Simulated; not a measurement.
Computed with PBE with D3(BJ) dispersion (plane waves to 420 eV, PAW).

Electrostatic potential energy of an electron, averaged over planes parallel to the surface, in eV from the Fermi level, for the (001) (indexed on the two-atom tetragonal cell) surface of TiAl (cut with top plane Al):

(z (Å), V (eV)): (5.44, 4.18); (5.73, 4.17); (6.02, 4.17); (6.30, 4.16); (6.59, 4.15); (6.88, 4.12); (7.16, 4.07); (7.45, 3.97); (7.73, 3.79); (8.02, 3.43); (8.31, 2.75); (8.59, 1.50); (8.88, -0.82); (9.17, -4.11); (9.45, -5.70); (9.74, -5.84); (10.03, -5.69); (10.31, -5.04); (10.60, -3.38); (10.89, -4.09); (11.17, -7.73); (11.46, -10.64); (11.74, -11.36); (12.03, -9.73); (12.32, -6.11); (12.60, -2.75); (12.89, -3.04); (13.18, -4.94); (13.46, -5.56); (13.75, -5.60); (14.04, -5.43); (14.32, -4.20); (14.61, -2.43); (14.90, -3.90); (15.18, -7.82); (15.47, -10.71); (15.76, -11.34); (16.04, -9.64); (16.33, -6.15); (16.61, -3.39); (16.90, -4.33); (17.19, -5.54); (17.47, -5.79); (17.76, -5.84); (18.05, -5.20); (18.33, -2.52); (18.62, 0.51); (18.91, 2.19); (19.19, 3.11); (19.48, 3.61); (19.77, 3.86); (20.05, 4.00); (20.34, 4.07); (20.62, 4.11); (20.91, 4.13); (21.20, 4.14); (21.48, 4.14); (21.77, 4.15); (22.06, 4.15)

Set-up: 20 atoms in a 2x2 surface cell, 7.9 Å thick at the start (thin: gaps and levels are the slab's own); mesh 5x5x1; 0.1 eV smearing; dipole correction on; 8 atoms held, the rest relaxed; symmetry of the start imposed; no spin, no spin-orbit, no U.

The vacuum level lies 4.15 eV above the Fermi level over the top face and 4.18 eV above it under the bottom face.
